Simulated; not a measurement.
## What a tighter setting buys: kpoints.mp_grid.grid, NiH6C2S2N4 (Cm, 15 atoms in the cell)

Cell: a = 5.8688 Å, b = 5.8688 Å, c = 5.7195 Å, α = 96.92°, β = 96.92°, γ = 83.94°.

Computed with HSE06, default PAW files made with PBE (plane waves).

Base settings: basis.ecutwfc = 30.9 Ry; kpoints.mp_grid.grid = 3 3 3; hamiltonian.xc = hse06; hamiltonian.pseudopotentials = {kind: paw} (the program's default PAW files); scf.occupations.method = fixed. All runs are without spin polarisation, so nickel is held in a closed-shell (low-spin) state; magnetic states, which Ni(II) often prefers, were not tried.

Misses are taken against the tightest run, 4 4 4, which need not be fully converged itself.

Core times come from one kind of shared machine and are given to one figure; runs under 30 s give none.

The starting cell comes from a database of computed structures (which also holds hypothetical and non-ambient phases and stackings), without a prior relaxation at this level. Its lattice was rescaled by a random factor within 2.5 % of one. In the base run, with a pressure of about -4 GPa the cell is away from its equilibrium volume at this level. In the base run, forces exceed 1 eV/Å.

The runs (kpoints.mp_grid.grid): 2 2 2 | 2 2 3 | 3 3 3 | 3 3 4 | 4 4 4.

### Question
Which is the coarsest setting among those run that, with all tighter ones, holds the force on any atom within 0.02 eV/Å of the reference, and what does it save?

### Answer
2 2 3, off by 0.0080 eV/Å; it needs about 0.1 of the reference's time.

### Question
Which is the coarsest setting among those run that, with all tighter ones, holds the force on any atom within 0.005 eV/Å of the reference, and what does it save?

### Answer
3 3 4, off by 0.0002 eV/Å; it needs about 0.4 of the reference's time.

### Question
What does the step from 2 2 2 to 3 3 3 buy?

### Answer
It takes the miss in the force on any atom from 0.075 to 0.0078 eV/Å, for roughly 3 times the time.

```tsv
kpoints.mp_grid.grid	largest difference in the force on any atom (eV/Å)	core time / reference (rough)
2 2 2	0.075	0.1
2 2 3	0.008	0.1
3 3 3	0.008	0.3
3 3 4	0.000	0.4
4 4 4	0.000	1
```

Keys are those of the program.
